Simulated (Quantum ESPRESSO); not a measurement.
Output of a Quantum ESPRESSO run (abridged):

```
     Message from routine setup:
     using ibrav=0 with symmetry is DISCOURAGED, use correct ibrav instead
     G-vector sticks info
     --------------------
     sticks:   dense  smooth     PW     G-vecs:    dense   smooth      PW
     Sum        3665    3665    999               194811   194811   27771

     bravais-lattice index     =            0
     lattice parameter (alat)  =      11.4090  a.u.
     unit-cell volume          =    2750.8217 (a.u.)^3
     number of atoms/cell      =           10
     number of atomic types    =            3
     number of electrons       =        88.00
     number of Kohn-Sham states=           50
     kinetic-energy cutoff     =      65.0000  Ry
     charge density cutoff     =     260.0000  Ry
     scf convergence threshold =      1.0E-10
     mixing beta               =       0.3000
     number of iterations used =            8  plain     mixing
     Exchange-correlation= PBESOL
                           (   1   4  10   8   0   0   0)

     crystal axes: (cart. coord. in units of alat)
               a(1) = (   1.000000   0.000000   0.000000 )
               a(2) = (   0.000000   0.962822   0.961936 )
               a(3) = (   0.000000  -0.962822   0.961936 )

     reciprocal axes: (cart. coord. in units 2 pi/alat)
               b(1) = (  1.000000  0.000000 -0.000000 )
               b(2) = ( -0.000000  0.519307  0.519785 )
               b(3) = (  0.000000 -0.519307  0.519785 )

     ./Cs.upf
     Pseudo is Norm-conserving + core correction, Zval =  9.0
     Using radial grid of 2384 points,  8 beta functions with:

     ./Pb.upf
     Pseudo is Norm-conserving + core correction, Zval = 14.0
     Using radial grid of 1672 points,  8 beta functions with:

     ./Br.upf
     Pseudo is Norm-conserving + core correction, Zval =  7.0
     Using radial grid of 1098 points,  6 beta functions with:

     atomic species   valence    mass     pseudopotential
     Cs                9.00   132.90550     Cs( 1.00)
     Pb               14.00   207.20000     Pb( 1.00)
     Br                7.00    79.90400     Br( 1.00)

      4 Sym. Ops. (no inversion) found

   Cartesian axes

     site n.     atom                  positions (alat units)
         1        Cs     tau(   1) = (   0.5000000   0.0000000   0.9510664  )
         2        Cs     tau(   2) = (   0.5000000   0.0000000   1.9178123  )
         3        Pb     tau(   3) = (   0.0000000   0.4824510   1.4279559  )
         4        Pb     tau(   4) = (   0.0000000  -0.4824510   1.4279559  )
         5        Br     tau(   5) = (   0.0000000  -0.6020336   0.9480459  )
         6        Br     tau(   6) = (   0.0000000   0.6020336   0.9480459  )
         7        Br     tau(   7) = (   0.5000000  -0.4879776   1.4228961  )
         8        Br     tau(   8) = (   0.5000000   0.4879776   1.4228961  )
         9        Br     tau(   9) = (   0.0000000   0.0000000   0.5896284  )
        10        Br     tau(  10) = (   0.0000000   0.0000000   1.3103688  )

     number of k points=    21
                       cart. coord. in units 2pi/alat
        k(    1) = (   0.0000000   0.0000000   0.0000000), wk =   0.0250000
        k(    2) = (   0.0000000  -0.1298266   0.1299462), wk =   0.1000000
        k(    3) = (   0.0000000   0.2596533  -0.2598925), wk =   0.0500000
   [... 18 lines left out ...]

     Dense  grid:   194811 G-vectors     FFT dimensions: (  60,  80,  80)

     Initial potential from superposition of free atoms

     starting charge      87.9229, renormalised to      88.0000

     Self-consistent Calculation

     iteration #  1     ecut=    65.00 Ry     beta= 0.30
     Davidson diagonalization with overlap
     ethr =  1.00E-02,  avg # of iterations =  2.2

     Threshold (ethr) on eigenvalues was too large:
     Diagonalizing with lowered threshold

     Davidson diagonalization with overlap
     ethr =  3.51E-04,  avg # of iterations =  7.4

     total energy              =    -562.09766963 Ry
     estimated scf accuracy    <       0.27564723 Ry

     iteration #  2     ecut=    65.00 Ry     beta= 0.30
     Davidson diagonalization with overlap
     ethr =  3.13E-04,  avg # of iterations =  2.0

     total energy              =    -562.10760316 Ry
     estimated scf accuracy    <       0.04405460 Ry

     iteration #  3     ecut=    65.00 Ry     beta= 0.30
     Davidson diagonalization with overlap
     c_bands:  1 eigenvalues not converged
     ethr =  5.01E-05,  avg # of iterations =  5.6

     total energy              =    -562.11688641 Ry
     estimated scf accuracy    <       0.00486444 Ry

   [... 7 blocks of this kind left out ...]

     iteration # 11     ecut=    65.00 Ry     beta= 0.30
     Davidson diagonalization with overlap
     ethr =  2.90E-12,  avg # of iterations =  2.4

     total energy              =    -562.11775733 Ry
     estimated scf accuracy    <          2.4E-10 Ry

     iteration # 12     ecut=    65.00 Ry     beta= 0.30
     Davidson diagonalization with overlap
     ethr =  2.75E-13,  avg # of iterations =  4.6

     End of self-consistent calculation

          k = 0.0000 0.0000 0.0000 ( 24389 PWs)   bands (ev):

   -17.5360 -17.5330 -13.2515 -13.2501 -13.2274 -13.1732 -13.1399 -13.1396
   -13.1392 -13.1389 -13.1327 -13.1306 -11.0313 -10.7041 -10.6985 -10.6556
   -10.4626 -10.4580  -4.7213  -4.3660  -4.3650  -4.3528  -4.3274  -4.3151
    -4.3139  -3.6352  -0.4810  -0.4748  -0.4694  -0.2665   0.6352   1.1837
     1.1863   1.2488   1.2498   1.3484   1.5673   1.5673   1.5711   1.6630
     1.7610   1.7633   1.8006   2.6668   5.6766   5.6818   6.7925   7.8131
     8.0574   8.3847

          k = 0.0000-0.1298 0.1299 ( 24313 PWs)   bands (ev):

   -17.5357 -17.5332 -13.2478 -13.2395 -13.2308 -13.1851 -13.1398 -13.1395
   -13.1393 -13.1390 -13.1325 -13.1310 -11.0016 -10.8031 -10.6654 -10.5765
   -10.4936 -10.4739  -4.6004  -4.3634  -4.3551  -4.3485  -4.3305  -4.3101
    -4.3082  -3.8431  -0.4610  -0.3145  -0.3121  -0.1512   0.7234   0.7513
     1.0939   1.2845   1.3077   1.4590   1.5134   1.5398   1.5509   1.5556
     1.6246   1.7446   1.9321   2.2948   6.0635   6.2065   7.1054   8.0144
     8.0872   8.1868

   [... 19 blocks of this kind left out ...]

     highest occupied, lowest unoccupied level (ev):     3.0465    5.2523

!    total energy              =    -562.11775733 Ry
     estimated scf accuracy    <          4.0E-11 Ry

     The total energy is the sum of the following terms:
     one-electron contribution =    -188.37021959 Ry
     hartree contribution      =     129.96799460 Ry
     xc contribution           =    -166.43183526 Ry
     ewald contribution        =    -337.28369708 Ry

     convergence has been achieved in  12 iterations

     Forces acting on atoms (cartesian axes, Ry/au):

     atom    1 type  1   force =     0.00000000    0.00000000   -0.00026126
     atom    2 type  1   force =     0.00000000    0.00000000    0.00029699
     atom    3 type  2   force =     0.00000000   -0.00006212    0.00020806
     atom    4 type  2   force =     0.00000000    0.00006212    0.00020806
     atom    5 type  3   force =     0.00000000    0.00028370   -0.00035741
     atom    6 type  3   force =     0.00000000   -0.00028370   -0.00035741
     atom    7 type  3   force =     0.00000000    0.00031992    0.00022878
     atom    8 type  3   force =     0.00000000   -0.00031992    0.00022878
     atom    9 type  3   force =     0.00000000    0.00000000   -0.00052941
     atom   10 type  3   force =     0.00000000    0.00000000    0.00033481

     Total force =     0.001170     Total SCF correction =     0.000007

          total   stress  (Ry/bohr**3)                   (kbar)     P=       -8.01
  -0.00006607  -0.00000000  -0.00000000           -9.72       -0.00       -0.00
  -0.00000000  -0.00004976   0.00000000           -0.00       -7.32        0.00
  -0.00000000   0.00000000  -0.00004744           -0.00        0.00       -6.98

   JOB DONE.
```

### Question
Reconstruct the input of this run.

### Answer
Other spellings and defaults could give the same log, and not every line can be read from it. The input that was run (DFT, PBEsol, plane waves, PseudoDojo standard norm-conserving (PBESOL) pseudopotentials):

```fortran
&CONTROL
 calculation = 'scf'
 prefix = 'cspbbr3'
 outdir = './tmp/'
 pseudo_dir = './'
 tprnfor = .true.
 tstress = .true.
/
&SYSTEM
 ibrav = 0
 nat = 10
 ntyp = 3
 ecutwfc = 65
 occupations = 'fixed'
 nbnd = 50
/
&ELECTRONS
 conv_thr = 1.0d-10
 mixing_beta = 0.3
/
ATOMIC_SPECIES
Cs   132.9055  Cs.upf
Pb   207.2000  Pb.upf
Br    79.9040  Br.upf
CELL_PARAMETERS {angstrom}
   6.037370000     0.000000000     0.000000000
   0.000000000     5.812915000     5.807565000
   0.000000000    -5.812915000     5.807565000
ATOMIC_POSITIONS {angstrom}
Cs    3.018685000    0.000000000    5.741939516
Cs    3.018685000    0.000000000   11.578542341
Pb    0.000000000    2.912735448    8.621097940
Pb    0.000000000   -2.912735448    8.621097940
Br    0.000000000   -3.634699491    5.723703761
Br    0.000000000    3.634699491    5.723703761
Br    3.018685000   -2.946101580    8.590550148
Br    3.018685000    2.946101580    8.590550148
Br    0.000000000    0.000000000    3.559805042
Br    0.000000000    0.000000000    7.911181194
K_POINTS {automatic}
5 4 4  0 0 0
```

The starting cell comes from a database of computed structures (which also holds hypothetical and non-ambient phases and stackings), without a prior relaxation at this level. Spin-orbit coupling is off.
